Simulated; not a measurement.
Li2Se: tensor shear ε_xy = +1.43 %

Base system: Li2Se in the anti-fluorite structure (space group Fm-3m, No. 225; a = 6.006 Å). Axes: x, y, z lie along the cube axes.

Perturbation: tensor shear ε_xy = +1.43 % (engineering shear γ = 0.0286); the atoms relax in the strained cell.

Level of theory: PBE, without spin-orbit coupling. k-mesh 10×10×10 (Γ-centred); smearing 0.05 eV (Fermi–Dirac).

```json
[
 {"quantity": "volume per atom", "base": "18.06 Å³", "changed": "18.05 Å³", "shift": "-0.004 Å³"},
 {"quantity": "space group", "base": "Fm-3m (No. 225)", "changed": "Immm (No. 71)", "shift": "–"},
 {"quantity": "shortest interatomic distance", "base": "2.601 Å", "changed": "2.582 Å", "shift": "-0.0185 Å"},
 {"quantity": "energy relative to the base (free energy F)", "base": "0 meV/atom", "changed": "+1.3 meV/atom", "shift": "+1.3 meV/atom"},
 {"quantity": "pressure (mean of the normal stresses, compression positive)", "base": "0.00 GPa", "changed": "0.02 GPa", "shift": "+0.02 GPa"},
 {"quantity": "band gap", "base": "2.98 eV", "changed": "2.92 eV", "shift": "-0.06 eV"},
 {"quantity": "gap character", "base": "–", "changed": "indirect, Γ → X", "shift": "–"},
 {"quantity": "smallest direct gap", "base": "3.38 eV", "changed": "3.31 eV", "shift": "-0.07 eV"},
 {"quantity": "electron mass", "base": "0.63 mₑ along k, 0.32 mₑ across (at X)", "changed": "0.63 mₑ along k, 0.32 mₑ across (at X)", "shift": "–"},
 {"quantity": "valence-band top at Γ (three highest levels, from the VBM)", "base": "0.00, 0.00, 0.00 eV", "changed": "0.00, -0.06, -0.11 eV", "shift": "–"},
 {"quantity": "largest internal atomic displacement", "base": "–", "changed": "0.011 Å", "shift": "–"},
 {"quantity": "stress (xx, yy, zz, yz, xz, xy; compression positive)", "base": "–", "changed": "(0.02, 0.02, 0.02, 0.00, 0.00, -0.79) GPa", "shift": "–"}
]
```

Effective masses come from finite differences of ±0.01 Å⁻¹. Along k means along the line from Γ to the band edge. Whether these cells are dynamically stable was not tested. k-point labels follow each cell's own Brillouin zone.
